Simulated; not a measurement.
Start from ZnCo3C in the anti-perovskite structure (space group Pm-3m, No. 221; ferromagnetic; a cell from a computed database, its experimental status unchecked).

ZnCo$_{3}$C has the cubic space group Pm-3m (No. 221), the anti-perovskite structure, Pearson symbol cP5. Conventional cell: a = b = c = 3.684 Å, α = β = γ = 90.00°. Zn on 1a is coordinated by 12 Co at 2.605 Å (cuboctahedral). Co on 3c sees 2 C at 1.842 Å and 4 Zn at 2.605 Å (octahedral). C on 1b has 6 Co at 1.842 Å (octahedral). (Neighbours: up to the widest gap in distance over summed covalent radii, below 1.35, at either atom; cation-cation and far metal-metal contacts left out.)

Calculations: DFT with PBEsol, PAW potentials and a 420 eV plane-wave cutoff, no SOC.

Base values:

```
Quantity   Result
--------  -------
Pressure  0.0 GPa
```

Perturbation: an isotropic linear strain of +5.16 %, atoms relaxed at fixed cell.

Problem. Predict the new pressure and energy relative to the base.

Solution. The pressure goes from zero to -26.4 GPa; the energy rises by 155 meV/atom.

The magnetic state is the one reached from the starting moments; the real material's order can differ, and small cells can't hold many antiferromagnetic ones. No phonon test of stability was made.
